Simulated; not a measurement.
MoP (P-6m2, No. 187, 2 atoms in the cell; start mp-219)

The numbers are results of r²SCAN (plane waves, PAW), not measurements.

Numerical settings: plane-wave cutoff 560 eV, 18×18×18 k mesh, Fermi–Dirac smearing 0.05 eV, no spin polarisation, scalar-relativistic PAW data made under PBE.

Cell (relaxed at this level):

Space group P-6m2 (No. 187); a = b = 3.2351 Å, c = 3.1819 Å, α = β = 90.00°, γ = 120.00°

```csv
atom,site,symmetry,x,y,z
Mo,1a,-6m2,0.0000,0.0000,0.0000
P,1d,-6m2,0.3333,0.6667,0.5000
```

* **band gap**: zero (no gap)
* **bulk modulus B0**: 226 GPa

Note: the relaxation could not lower the start's symmetry, so the cell can be a saddle point above a distorted one; the bulk modulus is −V dP/dV from two relaxed cells at ±2 % in volume.

Spin–orbit coupling is not included.

Computed values are for the static lattice.

Cost on a shared machine: about 2.2 core-minutes (a rough figure).

A start named mp-… is a Materials Project structure, which need not be a measured phase.
